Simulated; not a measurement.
```
CELL_PARAMETERS angstrom
      0.00000     4.38653     4.38653
      4.38653     0.00000     4.38653
      4.38653     4.38653     0.00000
ATOMIC_POSITIONS crystal
  Ti 0.00000 0.00000 0.00000
  Ti 0.00000 0.00000 0.50000
  Zr 0.00000 0.50000 0.00000
  Ti 0.00000 0.50000 0.50000
  Ti 0.50000 0.00000 0.00000
  Ti 0.50000 0.00000 0.50000
  Ti 0.50000 0.50000 0.00000
  Ti 0.50000 0.50000 0.50000
  C  0.25571 0.24429 0.25571
  C  0.25571 0.24429 0.74429
  C  0.25000 0.75000 0.25000
  C  0.25571 0.75571 0.74429
  C  0.74429 0.24429 0.25571
  C  0.75000 0.25000 0.75000
  C  0.74429 0.75571 0.25571
  C  0.74429 0.75571 0.74429
```

The mixing enthalpy is taken against the end members in the rock salt type, relaxed in the same cell and mesh.

The numbers are results of PBE (plane waves to 420 eV, PAW), not measurements. Scalar-relativistic, without spin–orbit coupling; the runs are not spin-polarised. Its k-point mesh 5×5×5, Fermi–Dirac width 0.05 eV.

Question: Give the composition and order of this alloy cell, and its volume, bond lengths and mixing enthalpy.

Answer: A 16-atom cell of (Ti,Zr)C started in the rock salt structure, site fractions Ti 0.875, Zr 0.125, short-range order -0.14 in the first shell of the mixed sites (0 is random, a negative value favours unlike neighbours), space group Fm-3m at the end, an ordered arrangement that its symmetry holds.
volume per atom: 10.55 Å³
C–Ti bonds: 2.186 Å on average, from 2.143 to 2.194 (42)
C–Zr bonds: 2.243 Å on average, from 2.243 to 2.243 (6)
mixing enthalpy per site of the mixed sublattice: 70 meV
departure of the mean lattice parameter from Vegard's line: under 0.15 %
